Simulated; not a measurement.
Effect of P = 10 GPa on B

The parent structure is a hypothetical α-Ga-type form of B, not the icosahedral boron found at ambient pressure (space group Cmce, No. 64; a = 2.9254 Å, b = 5.3063 Å, c = 3.2489 Å).

Modification: a hydrostatic pressure of 10 GPa.

Level of theory: DFT with PBEsol, PAW potentials and a 420 eV plane-wave cutoff, no SOC. k-mesh 13×13×10 (Γ-centred); smearing 0.05 eV (Fermi–Dirac).

| quantity | base | changed | shift |
|---|---|---|---|
| volume per atom | 6.30 Å³ | 6.09 Å³ | -0.22 Å³ |
| shortest interatomic distance | 175.8 pm | 173.9 pm | -1.8 pm |
| enthalpy H = E + PV relative to the base's energy | – | +0.39 eV/atom | – |
| band gap | zero | zero | – |

Final structure:

```yaml
crystal:
  lattice:
    - [1.44595, -2.62328, 0.00000]
    - [1.44595, 2.62328, 0.00000]
    - [0.00000, 0.00000, 3.20997]
  atoms:
    - { symbol: B, position: [0.34360, 0.65640, 0.58963] }
    - { symbol: B, position: [0.65640, 0.34360, 0.41037] }
    - { symbol: B, position: [0.84360, 0.15640, 0.91037] }
    - { symbol: B, position: [0.15640, 0.84360, 0.08963] }
```

No symmetry-breaking start was tried, so stability is untested.
